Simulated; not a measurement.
Defect migration in fcc Cu: Ti-vacancy pair (Ti on one host Cu site, one Cu site vacant), neutral cell. These are PBE, PAW (plane waves to 420 eV) values and carry that method's errors.

Settings: 32 host sites, the relaxed PBE lattice, a 3×3×3 k-point mesh shifted by half a step, smearing 0.10 eV, spin-restricted, no image-charge correction. Energies are static. Forms of the defect that were not tried may lie lower. The start lies 0.080 eV above the lowest site run (PBE).

Barriers: single points on a 5×5×5 k-point mesh shifted by half a step at the bands' geometries.

Relaxed starting cell (atoms counted from 1):

```
Cu30Ti
1.0
    7.26000     0.00000     0.00000
    0.00000     7.26000     0.00000
    0.00000     0.00000     7.26000
Ti Cu
1 30
Direct
  0.99954   0.01714   0.01842
  0.99951   0.00465   0.49361
  0.99960   0.49255   0.00571
  0.99945   0.49684   0.49811
  0.49950   0.99907   0.00028
  0.49959   0.00008   0.50509
  0.49951   0.50386   0.00129
  0.49955   0.49956   0.50072
  0.99953   0.25263   0.74982
  0.99954   0.74857   0.25381
  0.99954   0.75251   0.75364
  0.49954   0.25254   0.25368
  0.49950   0.25167   0.74705
  0.49949   0.74581   0.25288
  0.49954   0.74950   0.75070
  0.25744   0.00057   0.25585
  0.24806   0.00125   0.75011
  0.24627   0.49649   0.25201
  0.24885   0.50038   0.74992
  0.74160   0.00040   0.25566
  0.75103   0.00129   0.75010
  0.75270   0.49656   0.25184
  0.75024   0.50037   0.74993
  0.25735   0.25450   0.00171
  0.24647   0.25074   0.49794
  0.24810   0.74893   0.00253
  0.24882   0.74872   0.50153
  0.74159   0.25449   0.00153
  0.75258   0.25079   0.49778
  0.75099   0.74891   0.00246
  0.75026   0.74871   0.50152
```

End state 1 differs by these moves (Å; atoms that move under 0.08 Å are left out):

```json
[
 {"atom": "1", "element": "Ti", "Δx": "0.00", "Δy": "1.56", "Δz": "1.56"},
 {"atom": "2", "element": "Cu", "Δx": "0.00", "Δy": "-0.05", "Δz": "0.06"},
 {"atom": "3", "element": "Cu", "Δx": "0.00", "Δy": "0.06", "Δz": "-0.05"},
 {"atom": "9", "element": "Cu", "Δx": "0.00", "Δy": "-0.05", "Δz": "0.06"},
 {"atom": "10", "element": "Cu", "Δx": "0.00", "Δy": "0.06", "Δz": "-0.05"}
]
```

**Question.** Give the forward and backward barriers to end state 1 at the level PBE, PAW.

**Answer.** forward 0.51 eV, backward 0.51 eV; at the saddle point atom 1 has neighbours 4 Cu at 2.44, 4 Cu at 2.81 Å. The saddle point's order was not checked, and it lies on a symmetry element of the cell, where a band can be held.

End state 2 differs by these moves (Å; atoms that move under 0.08 Å are left out):

| atom | element | Δx | Δy | Δz |
|---|---|---|---|---|
| 1 | Ti | -0.03 | -0.12 | -0.10 |
| 22 | Cu | 1.76 | -1.74 | 0.02 |

**Question.** Give the forward and backward barriers to end state 2 at the level PBE, PAW.

**Answer.** forward 0.64 eV, backward 0.72 eV; at the saddle point atom 22 has neighbours Cu at 2.36, 2 Cu at 2.37, Cu at 2.38, Cu at 2.72, Cu at 2.79, Cu at 2.85, Cu at 2.86 Å. The saddle point's order was not checked.

End state 3 differs by these moves (Å; atoms that move under 0.08 Å are left out):

| atom | element | Δx | Δy | Δz |
|---|---|---|---|---|
| 1 | Ti | 0.00 | -0.12 | -0.12 |
| 4 | Cu | 0.00 | -1.74 | -1.74 |
| 11 | Cu | 0.00 | -0.06 | -0.06 |

**Question.** Predict the forward and backward barriers to end state 3 from PBE, PAW.

**Answer.** forward 0.72 eV, backward 0.79 eV; at the saddle point atom 4 has neighbours 4 Cu at 2.36, 4 Cu at 2.77 Å. The saddle point's order was not checked, and it lies on a symmetry element of the cell, where a band can be held.

End state 4 differs by these moves (Å; atoms that move under 0.08 Å are left out):

```json
[
 {"atom": "1", "element": "Ti", "Δx": "0.00", "Δy": "-0.12", "Δz": "-0.12"},
 {"atom": "3", "element": "Cu", "Δx": "0.00", "Δy": "-1.72", "Δz": "1.78"}
]
```

**Question.** Predict the forward and backward barriers to end state 4 from PBE, PAW.

**Answer.** forward 0.70 eV, backward 0.62 eV; at the saddle point atom 3 has neighbours 2 Cu at 2.36, 2 Cu at 2.38, Cu at 2.75, 2 Cu at 2.82; Ti at 2.72 Å. The saddle point's order was not checked, and it lies on a symmetry element of the cell, where a band can be held.
